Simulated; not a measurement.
System: Cl-vacancy pair (Cl on one host O site, one O site vacant) in polar orthorhombic HfO2 (charge state +3). The step: direct exchange of Cl with the vacancy (Cl-vacancy distance between ideal sites 2.73 Å throughout); the atom moves 1.65 Å along (-0.30, 0.07, 0.06) of the unit cell; the moving atom starts with neighbours Hf at 2.43, Hf at 2.50, Hf at 2.65, Hf at 2.74; O at 2.56, O at 2.65, O at 2.77, O at 2.80, O at 3.13, O at 3.16 Å and ends with Hf at 2.37, Hf at 2.47, Hf at 2.66; O at 2.63, O at 2.66, O at 2.69, O at 2.92, O at 2.99, O at 3.03 Å. DFT values are from the program (plane-wave PAW, 420 eV unless said) in a cell of 96 host sites, spin-restricted, static, with no finite-size correction. The host's phase is taken as given; its stability against other phases was not computed. The charge state is imposed; whether it is stable for some Fermi level was not computed. Forms of the defect that were not tried may lie lower. The start lies 0.33 eV above the lowest site run (PBE). For the PBE band: the saddle point's order was not checked.

```
Level                                                              Forward barrier (eV)  Cost of the band or of the saddle's single point
-----------------------------------------------------------------  --------------------  ------------------------------------------------
CHGNet universal potential (has no charge state), its own band                     0.34                                                 -
PBE, the Γ point alone, band relaxed                                               0.15                           roughly 40 core-minutes
PBE, a 2×2×2 k-point mesh shifted by half a step, same geometries                  0.16                    around 14 core-minutes (rough)
r2SCAN at 500 eV, the Γ point alone, same geometries                                  ?                     around 3 core-minutes (rough)
```

Task: What belongs in the gaps?

Result: 
- r2SCAN at 500 eV, the Γ point alone, same geometries, Forward barrier (eV): 0.19

The program is a code for electronic structure.
